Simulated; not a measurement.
# Step by step: energy of one form of Re over another

This concerns the energy of one form of Re over another. The value is E(A) − E(B), in meV per atom.

A: Re (P-6m2), 6 atoms in the cell; this is a structure built by hand that this text hasn't matched to a measured one; spin state with PBE: run without spin.
```xyz
6
Lattice="2.7772 0.0000 0.0000 -1.3886 2.4051 0.0000 0.0000 0.0000 13.4305" Properties=species:S:1:pos:R:3 pbc="T T T"
Re     0.0000     0.0000     8.9538
Re     0.0000     1.6034    11.1906
Re     0.0000     0.0000     0.0000
Re     0.0000     1.6034     2.2399
Re     0.0000     0.0000     4.4767
Re     1.3886     0.8017     6.7153
```

B: Re (hcp, P6₃/mmc), 2 atoms in the cell; spin state with PBE: run without spin. Conventional cell: a = 2.777 Å, b = 2.777 Å, c = 4.481 Å, α = 90.00°, β = 90.00°, γ = 120.00°.

The program with PAW potentials; structures come from PBE relaxations, nuclei static, no net charge. The program runs with its default PAW set. Other levels take these structures. The lattices are those relaxed with PBE, so at other levels the solids can be strained, which adds to the spread. A dispersion term (D3(BJ), or D4 for r2SCAN) was computed beside these levels and is taken off wherever the name lacks it. Spin-orbit coupling is left out.

Total energies of the cells in eV, at zero smearing width. They compare only within one column; the weights balance every element.

```csv
cell,atoms,weight,PBE,RPBE
A: Re (P-6m2),6,+1,-65208.44733,-65286.03661
B: Re (hcp),2,−3,-21736.15291,-21762.01600
```

PBE: (-65208.44733) − 3 × (-21736.15291) = 0.011 eV; dividing by 6 atoms gives 2 meV/atom.

RPBE: (-65286.03661) − 3 × (-21762.01600) = 0.011 eV; dividing by 6 atoms gives 2 meV/atom.
